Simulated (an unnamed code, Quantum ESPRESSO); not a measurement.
A Quantum ESPRESSO input for a self-consistent single point of AlB₂ (P6/mmm, 3 atoms in the cell) (DFT, PBE, plane waves, PseudoDojo standard norm-conserving (PBE) pseudopotentials):

```fortran
&CONTROL
 calculation = 'scf'
 prefix = 'scf'
 outdir = './work'
 pseudo_dir = './'
 tprnfor = .true.
 tstress = .true.
/
&SYSTEM
 ibrav = 4
 celldm(1) = 5.72959992
 celldm(3) = 1.0830562259
 nat = 3
 ntyp = 2
 ecutwfc = 80
 occupations = 'smearing'
 smearing = 'gaussian'
 degauss = 0.0099958
/
&ELECTRONS
 conv_thr = 1.0d-9
 mixing_beta = 0.5
/
ATOMIC_SPECIES
Al    26.9815  Al.upf
B     10.8100  B.upf
ATOMIC_POSITIONS {crystal}
Al    0.00000000    0.00000000    0.00000000
B     0.33333333    0.66666667    0.50000000
B     0.66666667    0.33333333    0.50000000
K_POINTS {automatic}
16 16 13  0 0 0
```

Write the same calculation as an input for the unnamed code.

This is the input that was run; spellings and numerical settings could be chosen otherwise.

Unnamed-code input:
```yaml
crystal:
  lattice:
    - [1.51598700, -2.62576600, 0.00000000]
    - [1.51598700, 2.62576600, 0.00000000]
    - [0.00000000, 0.00000000, 3.28379800]
  atoms:
    - { symbol: Al, position: [0.00000000, 0.00000000, 0.00000000] }
    - { symbol: B, position: [0.33333333, 0.66666667, 0.50000000] }
    - { symbol: B, position: [0.66666667, 0.33333333, 0.50000000] }
basis:
  ecutwfc: 420.0
kpoints:
  mp_grid:
    grid: [16, 16, 13]
hamiltonian:
  xc: pbe
  pseudopotentials:
    kind: paw
scf:
  occupations:
    method: gaussian
    width: 0.136
output:
  forces: true
  eigenvalues: true
  stress: true
```

Basis settings and potentials, where a program has them, do not carry over. This input uses DFT, PBE, plane waves, default PAW files. Both were run: pressure -3.58 GPa in Quantum ESPRESSO and -3.46 in the unnamed code. The unnamed code's pressure is the one without its finite-basis correction.

On Quantum ESPRESSO: the starting cell has typed, rounded lattice constants, without a prior relaxation at this level. Its lattice was rescaled by a random factor within 2.5 % of one. With a pressure of about -4 GPa the cell is away from its equilibrium volume at this level.

On the unnamed code: the starting cell has typed, rounded lattice constants, without a prior relaxation at this level. Its lattice was rescaled by a random factor within 2.5 % of one. With a pressure of about -3 GPa the cell is away from its equilibrium volume at this level.
